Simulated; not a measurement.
A self-consistent single point of Hf2Ga (Fmm2, 6 atoms in the cell) with the unnamed code.

Computed with LDA (PW92), default PAW files made with PBE (plane waves; the unnamed code).

```
Hf2Ga
1.0
   -3.34916     3.34916     2.62829
    3.34916    -3.34916     2.62829
    3.34916     3.34916    -2.62829
Hf Ga
4 2
Direct
  0.65882   0.15882   0.81764
  0.34646   0.84646   0.19292
  0.15354   0.34646   0.50000
  0.84646   0.65354   0.50000
  0.25000   0.25000   0.00000
  0.75000   0.75000   0.00000
```

Reference input (self-consistent single point, DFT, LDA (PW92), plane waves, default PAW files made with PBE): basis.ecutwfc = 420 eV; kpoints.mp_grid.grid = 4 4 4; hamiltonian.xc = lda; hamiltonian.pseudopotentials = {kind: paw} (the program's default PAW files); scf.occupations.method = fermi_dirac; scf.occupations.width = 0.1 eV. This run's input differs from it in these lines:

Unnamed-code input:
```diff
@@ -14,3 +14,3 @@
 basis:
-  ecutwfc: 420.0 eV
+  ecutwfc: 145.0 eV
 kpoints:
```

Output, abridged:

```
SCF iter   1: F=—  HF=-69149.962831 eV  |F-HF|=—  |Δ(HF+E_count)|=         —  Δρ=2.75e-1  dr2=4.67e1  ethr=1.77e-3  ⟨swp⟩=4.2  Hψ=3813  notcnv=0  defer=7
all-band conjugate gradients solve this SCF's bands
preconditioner: auto → Kerker (q_TF=auto, 2.773 Å⁻¹)
SCF iter   2: F=—  HF=-69085.212672 eV  |F-HF|=—  |Δ(HF+E_count)|=    6.48e1  Δρ=1.08e-1  dr2=7.97e0  ethr=1.77e-3  ⟨swp⟩=3.0  Hψ=4070  notcnv=0  defer=34
   [... lines left out ...]
SCF iter   6: F=—  HF=-69074.383634 eV  |F-HF|=—  |Δ(HF+E_count)|=   1.03e-3  Δρ=2.12e-4  dr2=1.04e-4  ethr=2.32e-6  ⟨swp⟩=2.0  Hψ=2548  notcnv=0  defer=34
SCF iter   7: F=—  HF=-69074.383578 eV  |F-HF|=—  |Δ(HF+E_count)|=   5.58e-5  Δρ=4.88e-5  dr2=2.89e-6  ethr=7.98e-8  ⟨swp⟩=2.0  Hψ=1584  notcnv=0  defer=34
SCF iter   8: F=—  HF=-69074.383595 eV  |F-HF|=—  |Δ(HF+E_count)|=   1.71e-5  Δρ=1.19e-5  dr2=2.08e-7  ethr=2.23e-9  ⟨swp⟩=2.0  Hψ=2552  notcnv=0  defer=34
SCF iter   9: F=-69074.383595 eV  HF=-69074.383595 eV  |F-HF|=5.53e-10  |Δ(HF+E_count)|=   8.78e-8  Δρ=1.37e-6  dr2=2.11e-9  ethr=7.69e-11  ⟨swp⟩=8.0  Hψ=4066  notcnv=0
SCF 1 converged in 9 iterations: F = -69074.383595 eV  dr2 = 2.11e-9
Free energy (F): -69074.383595 eV
Internal energy: -69074.188613 eV  (E = F + TS)
E sigma→0 (E₀):  -69074.286104 eV
Entropy (-TS):   -0.194982 eV (-32.497 meV/atom)
Fermi energy:    17.002332 eV
--- Forces (eV/Å), atoms counted from 1 ---
  atom   1  Hf    -2.67929820    -2.67929820     0.00000000
  atom   2  Hf     2.86327221     2.86327221     0.00000000
  atom   3  Hf     3.19136249    -3.28869971     0.00000000
  atom   4  Hf    -3.28869971     3.19136249     0.00000000
  atom   5  Ga    -0.04356041    -0.04356041     0.00000000
  atom   6  Ga    -0.04356041    -0.04356041     0.00000000
--- Stress (GPa, compression-positive) ---
      -11.143430       0.933211       0.000000
        0.933211     -11.143430       0.000000
        0.000000       0.000000     -17.982327
  P = ⅓ Tr σ = -13.4231 GPa (-134.231 kbar)
  The stress holds the Pulay correction. Without it, at fixed plane waves, as pw.x and ABINIT print it: P = -1189.3455 GPa
```

The run converged in 9 iterations. Against the reference run the free energy goes up by 41.6 eV/atom, the pressure goes from -7.02 to -13.42 GPa and the largest force goes from 0.270 to 4.583 eV/Å.

The starting cell comes from a database of computed structures (which also holds hypothetical and non-ambient phases and stackings), without a prior relaxation at this level. Its lattice was rescaled by up to half a per cent. One atom was moved a little off its site on purpose. The forces above 1 eV/Å come from the low cutoff, not from the geometry: at 420 eV the largest is 0.270 eV/Å. The unnamed code's pressure includes its estimate of the finite-basis (Pulay) stress. Without the estimate this run gives -1189.35 GPa. The cutoff lies below the one recommended for these files.
